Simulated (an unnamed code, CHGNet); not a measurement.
**L1₀ (CuAu-type) FePd: lattice constant a of the two-atom tetragonal cell by level of theory**

No measured value is used here.

```
level (code)           value (Å)
---------------------  ---------
CHGNet-r²SCAN              2.714
LDA (unnamed code)                   ?
PBE (unnamed code)                   ?
PBE-D3(BJ) (unnamed code)        2.680
r²SCAN+rVV10 (unnamed code)      2.695
r²SCAN0 (unnamed code)           2.750
```

### Question
Some entries are withheld; supply them.

### Answer

- LDA (unnamed code), value (Å): 2.635
- PBE (unnamed code), value (Å): 2.711

Spin-polarised runs: LDA (parallel moments), PBE (parallel moments), PBE-D3(BJ) (parallel moments), r²SCAN+rVV10 (parallel moments), r²SCAN0 (parallel moments). Cutoffs and k meshes differ between the levels. The unnamed code's density-functional and Hartree–Fock values are scalar-relativistic unless marked +SOC, with PAW data made under PBE.

Machine-learned potentials (CHGNet-r²SCAN) are trained on DFT data: a solid inside that data is no test of them.
